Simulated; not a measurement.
**Evanescent states of PbI2 (P-3m1, CdI2 type, 3 atoms a cell, 41.8 Å³ an atom) along the normal of (111)**

Calculation: r2SCAN (plane waves, PAW).

No gap correction and no spin-orbit coupling; mid-gap values are interpolated between computed energies.

Energies count from the valence-band top; κ is the least over a 6×4 mesh across the current.

| E (eV) | κ (1/Å) | where |
|---|---|---|
| 0.07 | 0.104 | off Γ |
| 0.20 | 0.160 | off Γ |
| 0.33 | 0.183 | off Γ |
| 0.46 | 0.197 | off Γ |
| 0.58 | 0.205 | off Γ |
| 0.71 | 0.210 | off Γ |
| 0.84 | 0.213 | off Γ |
| 0.97 | 0.214 | off Γ |
| 1.10 | 0.214 | off Γ |
| 1.24 | 0.212 | off Γ |
| 1.36 | 0.209 | off Γ |
| 1.50 | 0.204 | off Γ |
| 1.62 | 0.198 | off Γ |
| 1.75 | 0.190 | off Γ |
| 1.89 | 0.181 | off Γ |
| 2.02 | 0.168 | off Γ |
| 2.15 | 0.153 | off Γ |
| 2.27 | 0.133 | off Γ |
| 2.40 | 0.105 | off Γ |
| 2.54 | 0.055 | off Γ |

Task: How thick must the barrier be to attenuate the transmission by 10^4 when the electrodes' Fermi level lies at 1.89 eV, and what attenuation does that film give at 1.50 eV?

Result: d = 4 ln 10 / (2 × 0.181) = 25.4 Å. At 1.50 eV it gives 4 × 0.204/0.181 = 4.5 decades.
